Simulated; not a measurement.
```yaml
crystal:
  lattice:
    - [3.44210, 0.00000, 0.00000]
    - [-1.72105, 2.98095, 0.00000]
    - [0.00000, 0.00000, 25.44421]
  atoms:
    - { symbol: Be, position: [0.00000, 0.00000, 0.00015] }
    - { symbol: S, position: [0.00000, 0.00000, 0.08347] }
    - { symbol: Be, position: [0.66667, 0.33333, 0.11126] }
    - { symbol: S, position: [0.66667, 0.33333, 0.19420] }
    - { symbol: Be, position: [0.33333, 0.66667, 0.22211] }
    - { symbol: S, position: [0.33333, 0.66667, 0.30548] }
    - { symbol: Be, position: [0.66667, 0.33333, 0.33348] }
    - { symbol: S, position: [0.66667, 0.33333, 0.41680] }
    - { symbol: Be, position: [0.33333, 0.66667, 0.44459] }
    - { symbol: S, position: [0.33333, 0.66667, 0.52753] }
    - { symbol: Be, position: [0.00000, 0.00000, 0.55545] }
    - { symbol: S, position: [0.00000, 0.00000, 0.63881] }
    - { symbol: Be, position: [0.33333, 0.66667, 0.66681] }
    - { symbol: S, position: [0.33333, 0.66667, 0.75013] }
    - { symbol: Be, position: [0.00000, 0.00000, 0.77792] }
    - { symbol: S, position: [0.00000, 0.00000, 0.86087] }
    - { symbol: Be, position: [0.66667, 0.33333, 0.88878] }
    - { symbol: S, position: [0.66667, 0.33333, 0.97214] }
```

Calculation: PBE (plane waves to 420 eV, PAW). No spin–orbit coupling; PBE gaps are too small against experiment. Its k-point mesh 9×9×2, Fermi–Dirac width 0.01 eV.

**Question.** Which polytype is this, and how does it compare with the cubic form?

**Answer.** BeS 9R (hch), stacking ACBCBABAC, hexagonality 67 %, space group R3m (a stacking that need not occur in nature); +3.9 meV/atom against 3C, layer spacing over a = 0.8213 (ideal 0.8165), PBE gap 3.65 eV.
